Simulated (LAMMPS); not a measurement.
Si at 1860 K and zero pressure, started from the melt (not from the diamond crystal), with several potentials, in cells of their own sizes.

The levels:
- MEAM AlSiMgCuFe.meam: classical MD, pair style meam, file AlSiMgCuFe.meam (LAMMPS); Jelinek, Groh, Horstemeyer, Houze, Kim, Wagner, Moitra and Baskes, Phys Rev B, 85, 245102 (2012)
- MEAM Si_1.meam.spline: classical MD, pair style meam/spline, file Si_1.meam.spline (LAMMPS); Lenosky, Sadigh, Alonso, Bulatov, de la Rubia, Kim, Voter and Kress, Modell Simul Mater Sci Eng, 8, 825 (2000)
- MEAM Si_2.meam.spline: classical MD, pair style meam/spline, file Si_2.meam.spline (LAMMPS); Du, Lenosky, Hennig, Goedecker, Wilkins, Phys Stat Sol, 248, 2050 (2011)
- MEAM library.meam-Si: classical MD, pair style meam, file library.meam (library.meam-Si) (LAMMPS); Baskes, Phys Rev B, 46, 2727-2742 (1992)
- SNAP Si_Zuo_JPCA2020.quadratic.snap: MD with a machine-learned potential, pair style snap, file Si_Zuo_JPCA2020.quadratic.snap (LAMMPS); Y. Zuo, C. Chen, X, Li, Z. Deng, Y. Chen, J. Behler, G. Csányi, A. V. Shapeev, A. P. Thompson, M. A. Wood, S. P. Ong, "Performance and Cost Assessment of Machine Learning Interatomic Potentials" J. Phys. Chem. A 124, 4, 731-745 (2020)
- SNAP Si_Zuo_JPCA2020.snap: MD with a machine-learned potential, pair style snap, file Si_Zuo_JPCA2020.snap (LAMMPS); Y. Zuo, C. Chen, X, Li, Z. Deng, Y. Chen, J. Behler, G. Csányi, A. V. Shapeev, A. P. Thompson, M. A. Wood, S. P. Ong, "Performance and Cost Assessment of Machine Learning Interatomic Potentials" J. Phys. Chem. A 124, 4, 731-745 (2020)
- Si.edip: classical MD, pair style edip, file Si.edip (LAMMPS); Justo, Bazant, Kaxiras, Bulatov and Yip, Phys Rev B, 58, 2539 (1998)
- Si.sw: classical MD, pair style sw, file Si.sw (LAMMPS); Stillinger and Weber,  Phys Rev B, 31, 5262, (1985)
- Si.tersoff.mod: classical MD, pair style tersoff/mod, file Si.tersoff.mod (LAMMPS); Kumagai, Izumi, Hara and Sakai, Comp Mat Sci, 39, 457 (2007)
- Si.tersoff.modc: classical MD, pair style tersoff/mod/c, file Si.tersoff.modc (LAMMPS)
- SiCGe.tersoff-Si(D)-Ge: classical MD, pair style tersoff, file SiCGe.tersoff (SiCGe.tersoff-Si(D)-Ge) (LAMMPS); Tersoff, Phys Rev B, 39, 5566 (1989)
- SiC_1994.tersoff: classical MD, pair style tersoff, file SiC_1994.tersoff (LAMMPS); Tersoff, Phys Rev B, 49, 16349 (1994)
- SiC_Erhart-Albe.tersoff: classical MD, pair style tersoff, file SiC_Erhart-Albe.tersoff (LAMMPS); Erhart and Albe, Phys Rev B, 71, 035211 (2005)

```json
[
 {"potential": "Si.edip", "state": "liquid", "volume": "20.64 ± 0.02 Å³/atom", "first peak of g(r)": "2.46 Å, height 3.4", "coordination number": "4.51 (counted to 2.86 Å)", "self-diffusion coefficient of Si (not corrected for cell size)": "(7.4 ± 0.1) × 10^-5 cm²/s", "mean phonon frequency": "8.9 THz", "rough cost (ms per atom and simulated ps)": "0.3 to 1"},
 {"potential": "MEAM AlSiMgCuFe.meam", "state": "liquid", "volume": "20.816 ± 0.005 Å³/atom", "first peak of g(r)": "2.63 Å, height 2.7", "coordination number": "7.31 (counted to 3.34 Å)", "self-diffusion coefficient of Si (not corrected for cell size)": "(1.09 ± 0.03) × 10^-4 cm²/s", "mean phonon frequency": "8.3 THz", "rough cost (ms per atom and simulated ps)": "3 to 10"},
 {"potential": "MEAM Si_1.meam.spline", "state": "liquid", "volume": "15.447 ± 0.005 Å³/atom", "first peak of g(r)": "2.41 Å, height 2.5", "coordination number": "7.87 (counted to 3.14 Å)", "self-diffusion coefficient of Si (not corrected for cell size)": "(1.36 ± 0.08) × 10^-4 cm²/s", "mean phonon frequency": "7.2 THz", "rough cost (ms per atom and simulated ps)": "10 to 30"},
 {"potential": "MEAM Si_2.meam.spline", "state": "liquid", "volume": "14.55 ± 0.02 Å³/atom", "first peak of g(r)": "2.39 Å, height 2.6", "coordination number": "8.9 (counted to 3.14 Å)", "self-diffusion coefficient of Si (not corrected for cell size)": "(1.4 ± 0.1) × 10^-4 cm²/s", "mean phonon frequency": "-", "rough cost (ms per atom and simulated ps)": "30 to 100"},
 {"potential": "MEAM library.meam-Si", "state": "liquid", "volume": "20.35 ± 0.01 Å³/atom", "first peak of g(r)": "2.62 Å, height 2.4", "coordination number": "7.10 (counted to 3.30 Å)", "self-diffusion coefficient of Si (not corrected for cell size)": "(4.3 ± 0.2) × 10^-5 cm²/s", "mean phonon frequency": "9.8 THz", "rough cost (ms per atom and simulated ps)": "3 to 10"},
 {"potential": "SNAP Si_Zuo_JPCA2020.quadratic.snap", "state": "liquid", "volume": "19.05 ± 0.04 Å³/atom", "first peak of g(r)": "2.41 Å, height 2.3", "coordination number": "7.79 (counted to 3.38 Å)", "self-diffusion coefficient of Si (not corrected for cell size)": "(2.44 ± 0.04) × 10^-4 cm²/s", "mean phonon frequency": "5.1 THz", "rough cost (ms per atom and simulated ps)": "100 to 300"},
 {"potential": "SNAP Si_Zuo_JPCA2020.snap", "state": "liquid", "volume": "19.42 ± 0.05 Å³/atom", "first peak of g(r)": "2.43 Å, height 2.2", "coordination number": "6.73 (counted to 3.26 Å)", "self-diffusion coefficient of Si (not corrected for cell size)": "(2.3 ± 0.1) × 10^-4 cm²/s", "mean phonon frequency": "5.2 THz", "rough cost (ms per atom and simulated ps)": "300 to 1000"},
 {"potential": "Si.sw", "state": "liquid", "volume": "18.96 ± 0.01 Å³/atom", "first peak of g(r)": "2.52 Å, height 2.2", "coordination number": "8.6 (counted to 3.46 Å)", "self-diffusion coefficient of Si (not corrected for cell size)": "(8.4 ± 0.6) × 10^-5 cm²/s", "mean phonon frequency": "8.4 THz", "rough cost (ms per atom and simulated ps)": "3 to 10"},
 {"potential": "Si.tersoff.mod", "state": "liquid", "volume": "18.10 ± 0.02 Å³/atom", "first peak of g(r)": "2.41 Å, height 2.6", "coordination number": "6.03 (counted to 3.06 Å)", "self-diffusion coefficient of Si (not corrected for cell size)": "(9.8 ± 0.3) × 10^-5 cm²/s", "mean phonon frequency": "-", "rough cost (ms per atom and simulated ps)": "10 to 30"},
 {"potential": "Si.tersoff.modc", "state": "liquid", "volume": "19.62 ± 0.02 Å³/atom", "first peak of g(r)": "2.38 Å, height 3.3", "coordination number": "4.38 (counted to 2.86 Å)", "self-diffusion coefficient of Si (not corrected for cell size)": "(1.60 ± 0.06) × 10^-5 cm²/s", "mean phonon frequency": "9.6 THz", "rough cost (ms per atom and simulated ps)": "3 to 10"},
 {"potential": "SiCGe.tersoff-Si(D)-Ge", "state": "slow or partial motion within 240 ps, no clear phase", "volume": "20.75 ± 0.02 Å³/atom", "first peak of g(r)": "2.38 Å, height 3.4", "coordination number": "4.11 (counted to 2.90 Å)", "self-diffusion coefficient of Si (not corrected for cell size)": "-", "mean phonon frequency": "10.5 THz", "rough cost (ms per atom and simulated ps)": "1 to 3"},
 {"potential": "SiC_1994.tersoff", "state": "slow or partial motion within 60 ps, no clear phase", "volume": "20.56 ± 0.04 Å³/atom", "first peak of g(r)": "2.38 Å, height 3.2", "coordination number": "4.16 (counted to 2.90 Å)", "self-diffusion coefficient of Si (not corrected for cell size)": "-", "mean phonon frequency": "10.4 THz", "rough cost (ms per atom and simulated ps)": "1 to 3"},
 {"potential": "SiC_Erhart-Albe.tersoff", "state": "liquid", "volume": "20.78 ± 0.04 Å³/atom", "first peak of g(r)": "2.38 Å, height 3.5", "coordination number": "4.16 (counted to 2.90 Å)", "self-diffusion coefficient of Si (not corrected for cell size)": "(1.8 ± 0.2) × 10^-6 cm²/s", "mean phonon frequency": "10.6 THz", "rough cost (ms per atom and simulated ps)": "1 to 3"}
]
```

Costs are rough: whole-run CPU time with set-up and analysis, from shared machines, in bands a factor of about three wide.

Caution (rows MEAM Si_1.meam.spline; MEAM Si_2.meam.spline; MEAM library.meam-Si; SNAP Si_Zuo_JPCA2020.quadratic.snap; SNAP Si_Zuo_JPCA2020.snap; Si.sw): a run this short can hold a crystal over, or a liquid under, the potential's own melting point, which these runs don't give.

Caution: the potential MEAM library.meam-Si is a first-neighbour MEAM set with a 4 Å cutoff, used here without a parameter file and away from the static properties it was fitted to.

Caution (row SiC_1994.tersoff): enthalpy drifts during the constant-pressure average: a transition or slow ageing; fluctuation values are void.

Caution (row SiC_Erhart-Albe.tersoff): this liquid lies under the melting point of about 2580 K that SiC_Erhart-Albe.tersoff gives, so it is undercooled.

States go by the mean squared displacement: a species diffuses where it passes 1.5 Å², still rises and gives D over 1e-6 cm²/s; a crystal has left its structure where atoms lie 0.35 Å off their sites on average or a cubic box changes its shape by 3 %, or the axial ratios of another lie 8 % off the starting cell's, which the potential's own relaxation can also do.

Errors of D are the spread over four groups of atoms in one short run; a floor of about 5 %, a picked value, is safer.

The "mean phonon frequency" is the mean of the spectrum of atomic velocities; in a liquid this spectrum also holds diffusive motion, so it isn't a spectrum of crystal phonons.

Uncertainties are statistical and leave out the potential's own error.
